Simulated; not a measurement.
Start from AgCl in the rock salt structure (space group Fm-3m, No. 225; a = 5.6115 Å). Axes: x, y, z lie along the cube axes.

All numbers come from plane-wave PAW DFT at the PBE level (unnamed code 420 eV), scalar-relativistic without spin-orbit coupling.

Strains are applied to the cell and any free atomic positions relax; under biaxial strain the out-of-plane vector relaxes too.

One change was made to it. Results:

```json
[
 {"quantity": "electron mass", "base": "0.27 mₑ (at Γ)", "after": "0.31 mₑ out of plane, 0.26 mₑ in plane (at Γ)"},
 {"quantity": "shortest interatomic distance", "base": "2.806 Å", "after": "2.722 Å"},
 {"quantity": "smallest direct gap", "base": "2.88 eV", "after": "2.97 eV"}
]
```

Task: Which of these changes matches the shifts?
A) biaxial strain +1.00 %, plane normal [001], relaxed out of plane
B) biaxial strain −1.00 %, plane normal [001], relaxed out of plane
C) biaxial strain −2.00 %, plane normal [001], relaxed out of plane
D) biaxial strain +2.00 %, plane normal [001], relaxed out of plane
E) biaxial strain −3.00 %, plane normal [001], relaxed out of plane

Result: E, biaxial strain −3.00 %, plane normal [001], relaxed out of plane. For comparison, the electron mass in the other runs: biaxial strain +1.00 %, plane normal [001], relaxed out of plane gives 0.26 mₑ out of plane, 0.28 mₑ in plane (at Γ); biaxial strain −2.00 %, plane normal [001], relaxed out of plane gives 0.30 mₑ out of plane, 0.26 mₑ in plane (at Γ); biaxial strain −1.00 %, plane normal [001], relaxed out of plane gives 0.28 mₑ out of plane, 0.26 mₑ in plane (at Γ); biaxial strain +2.00 %, plane normal [001], relaxed out of plane gives 0.25 mₑ out of plane, 0.28 mₑ in plane (at Γ).

Effective masses come from finite differences of ±0.01 Å⁻¹. No phonon test of stability was made.
